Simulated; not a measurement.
System: interstitial Na in CaS (Fm-3m) (charge state +1). Level of theory: PBE, PAW (plane waves to 420 eV).

64-site cell at the relaxed PBE lattice, the Γ point alone, smearing 0.01 eV, spin-restricted, no finite-size correction. Static, classical nuclei. The charge state is imposed; whether it is stable for some Fermi level was not computed. Sites that were not tried may lie lower.

Barriers: single points on a 2×2×2 k-point mesh shifted by half a step at the bands' geometries (they differ from the bands' own by up to 0.06 eV, and are uncertain by about as much).

Relaxed starting cell (atoms counted from 1):

```yaml
crystal:
  lattice:
    - [11.42359, 0.00000, 0.00000]
    - [0.00000, 11.42359, 0.00000]
    - [0.00000, 0.00000, 11.42359]
  atoms:
    - { symbol: Ca, position: [0.98353, 0.98404, 0.98417] }
    - { symbol: Ca, position: [0.99906, 0.99960, 0.50024] }
    - { symbol: Ca, position: [0.99902, 0.50020, 0.99968] }
    - { symbol: Ca, position: [0.99927, 0.50280, 0.50292] }
    - { symbol: Ca, position: [0.49967, 0.99966, 0.99976] }
    - { symbol: Ca, position: [0.50227, 0.99979, 0.50294] }
    - { symbol: Ca, position: [0.50232, 0.50288, 0.99989] }
    - { symbol: Ca, position: [0.49999, 0.50051, 0.50065] }
    - { symbol: S, position: [0.25169, 0.99838, 0.99842] }
    - { symbol: S, position: [0.25043, 0.99945, 0.50374] }
    - { symbol: S, position: [0.25048, 0.50369, 0.99957] }
    - { symbol: S, position: [0.24939, 0.49988, 0.49987] }
    - { symbol: S, position: [0.74636, 0.99948, 0.99954] }
    - { symbol: S, position: [0.75019, 0.00052, 0.49991] }
    - { symbol: S, position: [0.75019, 0.49980, 0.00067] }
    - { symbol: S, position: [0.74982, 0.50017, 0.50026] }
    - { symbol: Ca, position: [0.98354, 0.26649, 0.26655] }
    - { symbol: Ca, position: [0.99905, 0.25085, 0.75040] }
    - { symbol: Ca, position: [0.99905, 0.75033, 0.25099] }
    - { symbol: Ca, position: [0.99918, 0.74764, 0.74771] }
    - { symbol: Ca, position: [0.49965, 0.25095, 0.25095] }
    - { symbol: Ca, position: [0.50235, 0.25067, 0.74769] }
    - { symbol: Ca, position: [0.50228, 0.74767, 0.25078] }
    - { symbol: Ca, position: [0.49997, 0.74997, 0.75002] }
    - { symbol: S, position: [0.25173, 0.25217, 0.25234] }
    - { symbol: S, position: [0.25050, 0.25109, 0.74692] }
    - { symbol: S, position: [0.25047, 0.74686, 0.25118] }
    - { symbol: S, position: [0.24932, 0.75073, 0.75085] }
    - { symbol: S, position: [0.74636, 0.25099, 0.25114] }
    - { symbol: S, position: [0.75019, 0.24996, 0.75086] }
    - { symbol: S, position: [0.75017, 0.75070, 0.25004] }
    - { symbol: S, position: [0.74979, 0.75035, 0.75052] }
    - { symbol: Ca, position: [0.26594, 0.98397, 0.26657] }
    - { symbol: Ca, position: [0.25030, 0.99961, 0.75041] }
    - { symbol: Ca, position: [0.25036, 0.50017, 0.25097] }
    - { symbol: Ca, position: [0.25011, 0.50290, 0.74771] }
    - { symbol: Ca, position: [0.74980, 0.99962, 0.25101] }
    - { symbol: Ca, position: [0.74709, 0.99980, 0.74779] }
    - { symbol: Ca, position: [0.74711, 0.50280, 0.25083] }
    - { symbol: Ca, position: [0.74934, 0.50057, 0.75006] }
    - { symbol: S, position: [0.99785, 0.99840, 0.25223] }
    - { symbol: S, position: [0.99886, 0.99948, 0.74698] }
    - { symbol: S, position: [0.99892, 0.50363, 0.25115] }
    - { symbol: S, position: [0.99997, 0.49976, 0.75082] }
    - { symbol: S, position: [0.50310, 0.99945, 0.25114] }
    - { symbol: S, position: [0.49920, 0.00056, 0.75087] }
    - { symbol: S, position: [0.49924, 0.49984, 0.25005] }
    - { symbol: S, position: [0.49954, 0.50014, 0.75047] }
    - { symbol: Ca, position: [0.26597, 0.26658, 0.98402] }
    - { symbol: Ca, position: [0.25037, 0.25096, 0.50027] }
    - { symbol: Ca, position: [0.25031, 0.75038, 0.99972] }
    - { symbol: Ca, position: [0.25011, 0.74770, 0.50294] }
    - { symbol: Ca, position: [0.74983, 0.25088, 0.99974] }
    - { symbol: Ca, position: [0.74713, 0.25070, 0.50293] }
    - { symbol: Ca, position: [0.74708, 0.74770, 0.99996] }
    - { symbol: Ca, position: [0.74934, 0.74996, 0.50067] }
    - { symbol: S, position: [0.99788, 0.25220, 0.99846] }
    - { symbol: S, position: [0.99888, 0.25104, 0.50369] }
    - { symbol: S, position: [0.99891, 0.74689, 0.99958] }
    - { symbol: S, position: [0.99993, 0.75071, 0.49986] }
    - { symbol: S, position: [0.50313, 0.25110, 0.99953] }
    - { symbol: S, position: [0.49930, 0.24995, 0.49986] }
    - { symbol: S, position: [0.49920, 0.75077, 0.00064] }
    - { symbol: S, position: [0.49958, 0.75034, 0.50023] }
    - { symbol: Na, position: [0.12486, 0.12533, 0.12535] }
```
Cell charge +1.

End state 1 differs by these moves (Å; atoms that move under 0.08 Å are left out):

```
atom  element     Δx     Δy     Δz
----  -------  -----  -----  -----
1          Ca   0.19   0.18   0.18
5          Ca   0.19  -0.18  -0.18
17         Ca   0.19  -0.18  -0.18
21         Ca   0.19   0.18   0.18
33         Ca  -0.37   0.00   0.00
49         Ca  -0.37   0.00   0.00
65         Na   2.85   0.00   0.00
```

Problem. What forward and backward barriers to end state 1 does PBE, PAW give?

Solution. forward 1.15 eV, backward 1.15 eV; at the saddle point atom 65 has neighbours 2 Ca at 2.59; 2 S at 2.36 Å. The saddle point's order was not checked, and it lies on a symmetry element of the cell, where a band can be held.
